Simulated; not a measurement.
Reference: Si (Fd-3m), r2SCAN with spin-orbit coupling, rigid bands (plane waves, PAW); axes and stresses refer to this cell.

```
Si
1.0
    0.00000     2.71683     2.71683
    2.71683     0.00000     2.71683
    2.71683     2.71683     0.00000
Si
2
Direct
  0.00000   0.00000   0.00000
  0.25000   0.25000   0.25000
```

hole conductivity mass: 0.35 mₑ
Seebeck coefficient, n-type 1e19 cm⁻³: -308 μV/K
band gap: 0.75 eV

Problem. Change: biaxial stress in (110) of -3.6 GPa (compression positive). What happens to hole conductivity mass, Seebeck coefficient, n-type 1e19 cm⁻³, band gap?

Solution. hole conductivity mass falls to 0.25 mₑ; Seebeck coefficient, n-type 1e19 cm⁻³ drops in size to -282 μV/K; band gap shrinks to 0.58 eV.

Problem. Change: uniaxial stress along [110] of 5.4 GPa (compression positive). What happens to hole conductivity mass, Seebeck coefficient, n-type 1e19 cm⁻³, band gap?

Solution. hole conductivity mass falls to 0.24 mₑ; Seebeck coefficient, n-type 1e19 cm⁻³ shrinks in size to -282 μV/K; band gap drops to 0.36 eV.

Problem. Change: uniaxial stress along [111] of -1.8 GPa (compression positive). What happens to hole conductivity mass, Seebeck coefficient, n-type 1e19 cm⁻³, band gap?

Solution. hole conductivity mass decreases to 0.33 mₑ; Seebeck coefficient, n-type 1e19 cm⁻³ moves little, to -316 μV/K; band gap falls to 0.71 eV.

Problem. Change: uniaxial stress along [111] of 5.4 GPa (compression positive). What happens to hole conductivity mass, Seebeck coefficient, n-type 1e19 cm⁻³, band gap?

Solution. hole conductivity mass decreases to 0.26 mₑ; Seebeck coefficient, n-type 1e19 cm⁻³ grows in size to -346 μV/K; band gap drops to 0.40 eV.

Masses are for dilute carriers at 300 K, harmonic means over directions unless an axis is named. Seebeck coefficients are for the stated density at 300 K, with one relaxation time for all states and whether or not that doping can be reached. Stresses and pressures are the targets of the relaxation.  The structure type is held under load, also where the real crystal would transform.
